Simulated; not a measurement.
Base system: TiTe₂ in the CdI2 type structure (space group P-3m1, No. 164; a = 3.619 Å, c = 6.226 Å; layered, stacked along the Cartesian z axis; relaxed with 0.1 eV smearing).

Structures relaxed with plane-wave PAW DFT at the PBEsol-D3(BJ) level (unnamed code 420 eV), scalar-relativistic without spin-orbit coupling, earlier PAW set.

Base:

Simulated powder pattern, Cu Kα, λ = 1.54184 Å (kinematic, ideal powder, no thermal factors, no anomalous dispersion; the 8 strongest lines at most, above 2 %, up to 2θ = 90°):

| 2θ (°) | I/Imax (%) | hkl |
|---|---|---|
| 28.68 | 15 | (002) |
| 31.97 | 100 | (011) |
| 40.86 | 33 | (102) |
| 50.44 | 24 | (110) |
| 52.92 | 17 | (013) |
| 59.05 | 12 | (112) |
| 60.97 | 15 | (201) |
| 82.98 | 13 | (121) |

It is then changed as follows: an isotropic linear strain of −3.98 %, atoms relaxed at fixed cell.

**Question.** How do the reflections move or split?

**Answer.** 
Simulated powder pattern, Cu Kα, λ = 1.54184 Å (kinematic, ideal powder, no thermal factors, no anomalous dispersion; the 8 strongest lines at most, above 2 %, up to 2θ = 90°):

| 2θ (°) | I/Imax (%) | hkl |
|---|---|---|
| 29.89 | 13 | (002) |
| 33.33 | 100 | (011) |
| 42.63 | 35 | (102) |
| 52.68 | 23 | (110) |
| 55.29 | 12 | (013) |
| 61.76 | 10 | (112) |
| 63.79 | 15 | (201) |
| 87.25 | 13 | (121) |

The indices refer to the base's conventional cell; one index is shown for lines that coincide.

No phonon test of stability was made. The final runs are not spin-polarised.
